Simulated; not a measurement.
Structures of equal composition on the (000-1) surface of wurtzite AlN (N plane on top): 2x2 N adatom at H3; 2x2 N adatom at T4. The slabs share one bottom face, and each structure is named by its start. These are constructed structures in small cells; real faces may alloy, dewet or reconstruct in larger ones, and not all known structures of the face are among them. Slabs of about 13 Å with all that they carry, Fermi-Dirac smearing of 0.025 eV. Bottom of the slabs: H caps. Relaxed from the named starts with such symmetry as they have, on meshes of like density; energies extrapolated to zero smearing; no spin-orbit coupling, no U. Spin-polarised runs, if any, are marked in brackets, and their order is one that fits the cell; the others ran without spin. Where a second, spin-polarised start was run, the lower counts.

Host crystal: wurtzite AlN, with a band gap (PBE, scalar-relativistic without spin-orbit coupling).

Calculation: r2SCAN, at the PBE geometry (plane waves to 500 eV, PAW).

Problem. Rank these by energy per 1x1 cell (lowest first), as r2SCAN, at the PBE geometry gives it.

Solution. 2x2 N adatom at T4 (0.000 eV, gap 0.74 eV on the mesh), 2x2 N adatom at H3 (0.750 eV, a narrow gap of 0.19 eV by band count)
